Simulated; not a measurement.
**tetragonal BaTiO3 (0 0 1) on cubic KMgF3 (0 0 1) (film strained to the substrate, started from cuts of the bulks and a machine-learned relaxation)**

A periodic stack without vacuum, tetragonal BaTiO3 (0 0 1) on cubic KMgF3 (0 0 1) (film strained to the substrate, started from cuts of the bulks and a machine-learned relaxation): substrate slab Mg4F11K3, film Ba3Ti3O9, surface cells [[0, 1], [-1, 0]] and [[0, 1], [-1, 0]], film strained by +1.7 and +1.7 %, outermost planes FMg/FMg and OTi/BaO as cut, which need not be the usual terminations and can put a slab off its formula.

The start was prepared with a machine-learned potential, and the result is one local minimum, with the in-plane cell held and forces under 0.04 eV/Å; the film can end far from its bulk form.

The numbers are results of PBE (plane waves to 420 eV, PAW), not measurements. No spin–orbit coupling; the runs are not spin-polarised; PBE gaps are too small against experiment. Its k-point mesh 6×6×1, Fermi–Dirac width 0.05 eV.

interface area: 16.4 Å²
period: 26.54 Å
gaps between the outermost planes at the two interfaces: 1.91 and 2.09 Å
Ba–Mg contacts across the interfaces within 1.22 times the sum of covalent radii: 4, mean 3.55 Å
Ba–F contacts across the interfaces within 1.22 times the sum of covalent radii: 4, mean 2.93 Å
Mg–O contacts across the interfaces within 1.22 times the sum of covalent radii: 2, mean 2.09 Å
Mg–Ti contacts across the interfaces within 1.22 times the sum of covalent radii: 2, mean 3.10 Å
two interfaces: unlike, so that offsets are their mean

```yaml
crystal:
  lattice:
    - [4.05229, -0.00190, -0.11326]
    - [-0.00155, 4.05198, -0.12567]
    - [0.56478, -1.21511, 26.58177]
  atoms:
    - { symbol: Mg, position: [0.79943, 0.81277, 0.03238] }
    - { symbol: F, position: [0.29904, 0.81309, 0.03301] }
    - { symbol: F, position: [0.79939, 0.31263, 0.03300] }
    - { symbol: K, position: [0.30279, 0.35308, 0.11270] }
    - { symbol: Mg, position: [0.80606, 0.89038, 0.18668] }
    - { symbol: F, position: [0.30593, 0.88951, 0.18505] }
    - { symbol: F, position: [0.80589, 0.38954, 0.18507] }
    - { symbol: F, position: [0.80239, 0.85087, 0.10875] }
    - { symbol: K, position: [0.30973, 0.43013, 0.26502] }
    - { symbol: Mg, position: [0.81320, 0.96811, 0.33996] }
    - { symbol: F, position: [0.31312, 0.96697, 0.33783] }
    - { symbol: F, position: [0.81310, 0.46725, 0.33842] }
    - { symbol: F, position: [0.80960, 0.92860, 0.26206] }
    - { symbol: K, position: [0.31721, 0.50809, 0.41806] }
    - { symbol: Mg, position: [0.82324, 0.04511, 0.49323] }
    - { symbol: F, position: [0.31819, 0.04193, 0.48382] }
    - { symbol: F, position: [0.81088, 0.55024, 0.49995] }
    - { symbol: F, position: [0.81659, 0.00576, 0.41531] }
    - { symbol: Ba, position: [0.26967, 0.11960, 0.64995] }
    - { symbol: Ti, position: [0.74461, 0.57177, 0.58064] }
    - { symbol: O, position: [0.79421, 0.61578, 0.65183] }
    - { symbol: O, position: [0.79581, 0.09367, 0.57209] }
    - { symbol: O, position: [0.31052, 0.59137, 0.58097] }
    - { symbol: Ba, position: [0.28597, 0.20670, 0.80314] }
    - { symbol: Ti, position: [0.75998, 0.68370, 0.72966] }
    - { symbol: O, position: [0.78954, 0.68872, 0.80309] }
    - { symbol: O, position: [0.79237, 0.13941, 0.72778] }
    - { symbol: O, position: [0.30404, 0.65120, 0.72820] }
    - { symbol: Ba, position: [0.30239, 0.28002, 0.95322] }
    - { symbol: Ti, position: [0.81301, 0.75893, 0.88134] }
    - { symbol: O, position: [0.79065, 0.76736, 0.95357] }
    - { symbol: O, position: [0.78569, 0.21981, 0.87981] }
    - { symbol: O, position: [0.27725, 0.73002, 0.87993] }
```
